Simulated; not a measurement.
Functionals compared on a constructed model of the (111) surface of fcc Au, a pseudomorphic layer of Ru in the host's stacking (bottom of the slab: a bare face, its two planes held), in the program (plane waves, PAW). The structure was relaxed with PBE; the other rows are single points on it. Cutoff 420 eV (500 eV for r2SCAN).

Set-up: 7 atoms, 14.4 Å thick at the start; mesh 15x15x1; 0.1 eV smearing; dipole correction on; 2 atoms held, the rest relaxed; symmetry of the start imposed; no spin, no spin-orbit, no U. It is one candidate, not shown to be the stable structure of the face. These notes are the PBE run's.

```tsv
functional	work function of the top face (eV)	rough cost of the single point
PBE	5.30	–
RPBE	…	very roughly 30 core-seconds
r2SCAN	5.36	very roughly 70 core-seconds
```

Question: Some entries are withheld; supply them.

Answer: 
- RPBE, work function of the top face (eV): 5.13

The program is a code for electronic structure.
